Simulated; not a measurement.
Results of r²SCAN-D4 (plane waves, PAW) for PbI₂ (R-3m, No. 166).

Numerical settings: plane-wave cutoff 500 eV, 10×10×10 k mesh, gaussian smearing 0.02 eV, scalar-relativistic PAW data made under PBE.

Cell (relaxed at this level):

```
CELL_PARAMETERS angstrom
      2.29718     1.32627     7.16637
     -2.29718     1.32627     7.16637
      0.00000    -2.65255     7.16637
ATOMIC_POSITIONS crystal
  Pb 0.00000 0.00000 0.00000
  I  0.75364 0.75364 0.75364
  I  0.24636 0.24636 0.24636
```

### Question
What does this level give for the band gap?

### Answer

* **band gap**: 2.69 eV (on the SCF k mesh)

Spin–orbit coupling is not included; with these elements it can move the gap by several tenths of an eV or more.

The computed numbers hold no vibrational or temperature effects.

The program is a quantum-chemistry and plane-wave code.
